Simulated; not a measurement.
**How the elastic constant C11 of cubic perovskite SrVO3 moves with the method**

No measured value is used here.

```
level (code)                                 value (GPa)  cell (Å³/atom)
-------------------------------------------  -----------  --------------
LDA                                         385           10.74
PBE                                         308           11.48
PBE+U (ortho-atomic projectors)             296           11.54
r²SCAN+U                                    310           11.27
r²SCAN+U (ortho-atomic projectors)          310           11.27
r²SCAN                                      346           11.22
```

The crystal itself was run without spin with LDA, PBE, PBE+U (ortho-atomic projectors), r²SCAN+U, r²SCAN+U (ortho-atomic projectors), r²SCAN; a magnetic state was not tried in these runs. PBE+U (ortho-atomic projectors), r²SCAN+U, r²SCAN+U (ortho-atomic projectors): the run warned that the count of filled bands differs between k points. PBE+U (ortho-atomic projectors) takes U_eff V 3.25 eV. r²SCAN+U takes U_eff V 3.25 eV. r²SCAN+U (ortho-atomic projectors) takes U_eff V 3.25 eV. Each level is taken at its own relaxed cell. Cutoffs differ between the levels. The program's density-functional and Hartree–Fock values are scalar-relativistic unless marked +SOC, with PAW data made under PBE.

The program is a quantum-chemistry and plane-wave code.
